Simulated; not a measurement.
HF on monolayer 1H WS2, one in a 3x3 cell, started at the site 'bridge S-S (span 3.2 Å)'

Host crystal: monolayer 1H WS2, with a band gap (PBE, scalar-relativistic without spin-orbit coupling).

Level of theory: PBE with D3(BJ) dispersion (plane waves to 420 eV, PAW).

Slab: 29 atoms; k 2x2x1, smearing 0.01 eV, dipole-corrected; 1 atoms held, the rest relaxed; no symmetry held; no spin, no spin-orbit, no U. At the end no host atom lies within bonding distance. In D3-corrected PBE it is, or lies within 0.03 eV of, the lowest of the starts that converged.

adsorption energy against HF(g): -0.18 eV
change of the step from the bottom to the top vacuum level, against the clean slab: 0.81 eV
energy released by relaxation: 0.64 eV
height of the binding atom over the mean of the host atoms within 0.3 Å of the top one: 2.953 Å
nearest host atoms of the binding atom: S at 3.16 Å, S at 3.62 Å, S at 4.01 Å
largest move of a host atom: 0.02 Å
note: in the relaxation the adsorbate left its starting site by 0.5 Å
cost: about 11 core-minutes (a rough figure)

A negative adsorption energy means that the adsorbate is more stable on the surface than in its reference.
